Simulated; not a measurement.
Unnamed-code run on Ba₂ScCuO₄ (P4/mmm, 8 atoms in the cell): self-consistent single point.

Method: PBE0 (plane waves, PAW; the unnamed code).

```xyz
8
Lattice="4.2321 0.0000 0.0000 0.0000 4.2321 0.0000 0.0000 0.0000 8.1855" Properties=species:S:1:pos:R:3 pbc="T T T"
Ba     2.1160     2.1160     6.2863
Ba     2.1160     2.1160     1.8992
Sc     0.0000     0.0000     0.0000
Cu     0.0000     0.0000     4.0928
O      0.0000     2.1160     0.0000
O      2.1160     0.0000     0.0000
O      0.0000     0.0000     5.9318
O      0.0000     0.0000     2.2537
```

Reference input (self-consistent single point, DFT, HSE06, plane waves, default PAW files): basis.ecutwfc = 420 eV; kpoints.mp_grid.grid = 4 4 2; hamiltonian.xc = hse06; hamiltonian.pseudopotentials = {kind: paw}, with the files named one by one; scf.occupations.method = fixed. This run's input differs from it in these lines:

Unnamed-code input:
```diff
@@ -21,3 +21,3 @@
 hamiltonian:
-  xc: hse06
+  xc: pbe0
   pseudopotentials:
```

Output (repeated stretches shortened):

```
   [... inner SCF lines left out ...]
SCF 1 stopped early in 4 iterations: F = -22940.195586 eV  dr2 = 3.99e-4
Functional: x = 0.75 pbe(κ = 0.804, μ = 0.2195149727645171) + 0.25 exact, c = pbe(β = 0.06672455060314922)
Exchange kernel: α = 0.2500, full range, Wigner–Seitz truncation, v(0) = 9603.4540 eV·Å³, q-mesh 4×4×2, nearest image of the exchange supercell L = 16.37 Å, …
SCF 2 stopped early in 9 iterations: F = -22947.083270 eV  dr2 = 1.15e-5
hybrid outer 1: dexx = +6.385e-2 eV, tail = 1.53e-4 eV
   [... lines left out ...]
hybrid outer 2: dexx = +2.968e-6 eV, tail = 9.91e-8 eV, Δε = 6.67e-3 eV (about 2.13e-4 eV left of the loop's levels), ΔF = 9.17e-3 eV/Å (tail 1.37e-3)
Exchange kernel: α = 0.2500, full range, Wigner–Seitz truncation, v(0) = 9603.4540 eV·Å³, q-mesh 4×4×2, nearest image of the exchange supercell L = 16.37 Å, …
SCF 4 converged in 2 iterations: F = -22947.083149 eV  dr2 = 6.67e-10
hybrid outer 3: dexx = +3.828e-9 eV, tail = 1.50e-9 eV, Δε = 1.94e-4 eV (about 3.57e-5 eV left of the loop's levels), ΔF = 1.81e-4 eV/Å (tail 1.71e-4)
the search or the solves at the SCF's close seem to have found levels that the self-consistency loop had missed (the run counts 3) …
hybrid SCF converged: 3 outer / 17 inner (+4 warm-up), last move |dexx| = 3.83e-9 eV, tail = 1.50e-9 eV
Stability not checked (fock_operator)
Free energy (F): -22947.083149 eV
Frozen-core exchange: fock
Internal energy: -22947.083149 eV  (E = F + TS)
E sigma→0 (E₀):  -22947.083149 eV
Fermi energy:    6.535772 eV
--- Forces (eV/Å), atoms counted from 1 ---
   [... lines left out ...]
  atom   8  O      0.00000000     0.00000000     0.41480530
--- Stress (GPa, compression-positive) ---
       -6.712711       0.000000       0.000000
        0.000000      -6.712711       0.000000
        0.000000       0.000000      -7.850404
  P = ⅓ Tr σ = -7.0919 GPa (-70.919 kbar)
  The stress holds the Pulay correction. Without it, at fixed plane waves, as pw.x and ABINIT print it: P = -7.3596 GPa
```

The run converged, with 21 iterations in all over 4 SCF loops. Against the reference run the pressure hardly changes (-7.02 to -7.09 GPa), the largest force hardly changes (0.637 to 0.634 eV/Å) and the gap on the mesh goes from 3.389 to 4.119 eV.

The starting cell comes from a database of computed structures (which also holds hypothetical and non-ambient phases and stackings), without a prior relaxation at this level. Its lattice was rescaled by a random factor within 2.5 % of one. With a pressure of about -7 GPa the cell is away from its equilibrium volume at this level. The unnamed code's pressure includes its estimate of the finite-basis (Pulay) stress.

Cost on one core of a shared machine: roughly 3 min.
